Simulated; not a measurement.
Ge3Si (I4/mmm, No. 139, 4 atoms in the cell; start mp-1187004): equilibrium lattice constant a by level of theory

No measured value is used here. The cell is a hypothetical close-packed ordering (Al₃Ti type), not the diamond-type alloy that Si and Ge form. Both a and c were relaxed. r²SCAN and r²SCAN+rVV10 give a clearly longer c than the other levels, so their short a doesn't mean a small volume: it is larger than LDA's.

```tsv
level (code)	value (Å)
LDA	3.842
PBE	3.954
PBEsol	3.892
PBE-D3(BJ)	3.904
r²SCAN	3.772
r²SCAN+rVV10	3.768
```

LDA, PBE, PBEsol, PBE-D3(BJ), r²SCAN, r²SCAN+rVV10: the relaxation could not lower the start's symmetry, so the cell can be a saddle point above a distorted one. PBE-D3(BJ): a distance lies near a switch of the dispersion term, which can move the cell. Cutoffs differ between the levels. The program's density-functional and Hartree–Fock values are scalar-relativistic unless marked +SOC, with PAW data made under PBE.

A start named mp-… is a Materials Project structure, which need not be a measured phase.

The program is a quantum-chemistry and plane-wave code.
